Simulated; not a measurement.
Band offset of AlP/GaP (001) on Si by the potential line-up, from a (001) superlattice of 6 double layers of AlP and 6 of GaP (both in the zinc blende type), in-plane lattice that of Si strained by -1 %; the cell holds Al6P12Ga6. Offsets are the edge of GaP less that of AlP.

Methods: PBE (plane waves to 420 eV, PAW); HSE06 (plane waves to 420 eV, PAW); HSE06 with spin-orbit coupling (plane waves to 420 eV, PAW). Geometries and values that name no level are of the first. Values not marked SOC have no spin–orbit coupling; PBE gaps are too small against experiment. Its k-point mesh 6×6×1, Fermi–Dirac width 0.01 eV. HSE06 ran on meshes of its own (5×5×1, 5×5×4, 5×5×3); its edges and gaps are taken over the mesh and over extra points off it, mostly where PBE has its edges.

```json
[
 {"quantity (eV)": "valence edge over the bulk's mean potential (HSE06)", "AlP": "2.370", "GaP": "3.158"},
 {"quantity (eV)": "conduction edge over the same (HSE06)", "AlP": "4.545", "GaP": "5.297"}
]
```

In the superlattice the mean electrostatic potential energy in GaP lies -0.239 eV against that in AlP (PBE).

Q: Work out the offsets and the type of alignment.

A: Valence: 3.158 − (2.370) + (-0.239) = +0.55 eV. Conduction: 5.297 − (4.545) + (-0.239) = +0.51 eV. The junction is type II (staggered).
